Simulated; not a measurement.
Step 1 of the relaxation of F interstitial in fcc Pt, charge 0: positions (Å) and forces (eV/Å). All values below come from PBE, PAW (plane waves to 420 eV). 6×6×6 shifted k-points, no spin polarisation. The relaxation began from host sites. No random moves were made, so the site's symmetry is held. Other starts of this defect can end lower.

```
33
Lattice="7.9400 0.0000 0.0000 0.0000 7.9400 0.0000 0.0000 0.0000 7.9400" Properties=species:S:1:pos:R:3:forces:R:3 pbc="T T T"
Pt     0.0000     0.0000     0.0000   -0.0563   -0.0563   -0.1510
Pt     0.0000     1.9850     1.9850   -8.9744    8.9744   -8.9744
Pt     1.9850     0.0000     1.9850    8.9744   -8.9744   -8.9744
Pt     1.9850     1.9850     0.0000    0.0563    0.0563   -0.1510
Pt     0.0000     0.0000     3.9700   -8.9744   -8.9744    8.9744
Pt     0.0000     1.9850     5.9550   -0.0563    0.0563    0.1510
Pt     1.9850     0.0000     5.9550    0.0563   -0.0563    0.1510
Pt     1.9850     1.9850     3.9700    8.9744    8.9744    8.9744
Pt     0.0000     3.9700     0.0000   -0.0314    0.0314   -0.0314
Pt     0.0000     5.9550     1.9850   -0.0563   -0.1510   -0.0563
Pt     1.9850     3.9700     1.9850    0.0563    0.1510   -0.0563
Pt     1.9850     5.9550     0.0000    0.0314   -0.0314   -0.0314
Pt     0.0000     3.9700     3.9700   -0.0563    0.1510    0.0563
Pt     0.0000     5.9550     5.9550   -0.0314   -0.0314    0.0314
Pt     1.9850     3.9700     5.9550    0.0314    0.0314    0.0314
Pt     1.9850     5.9550     3.9700    0.0563   -0.1510    0.0563
Pt     3.9700     0.0000     0.0000    0.0314   -0.0314   -0.0314
Pt     3.9700     1.9850     1.9850    0.1510    0.0563   -0.0563
Pt     5.9550     0.0000     1.9850   -0.1510   -0.0563   -0.0563
Pt     5.9550     1.9850     0.0000   -0.0314    0.0314   -0.0314
Pt     3.9700     0.0000     3.9700    0.1510   -0.0563    0.0563
Pt     3.9700     1.9850     5.9550    0.0314    0.0314    0.0314
Pt     5.9550     0.0000     5.9550   -0.0314   -0.0314    0.0314
Pt     5.9550     1.9850     3.9700   -0.1510    0.0563    0.0563
Pt     3.9700     3.9700     0.0000   -0.0136   -0.0136    0.0136
Pt     3.9700     5.9550     1.9850    0.0314   -0.0314   -0.0314
Pt     5.9550     3.9700     1.9850   -0.0314    0.0314   -0.0314
Pt     5.9550     5.9550     0.0000    0.0136    0.0136    0.0136
Pt     3.9700     3.9700     3.9700    0.0314    0.0314    0.0314
Pt     3.9700     5.9550     5.9550   -0.0136    0.0136   -0.0136
Pt     5.9550     3.9700     5.9550    0.0136   -0.0136   -0.0136
Pt     5.9550     5.9550     3.9700   -0.0314   -0.0314    0.0314
F      0.9925     0.9925     2.9775    0.0000    0.0000    0.0000
```

The cell's energy here lies 9.34 eV above the relaxed end, reached after 5 steps.
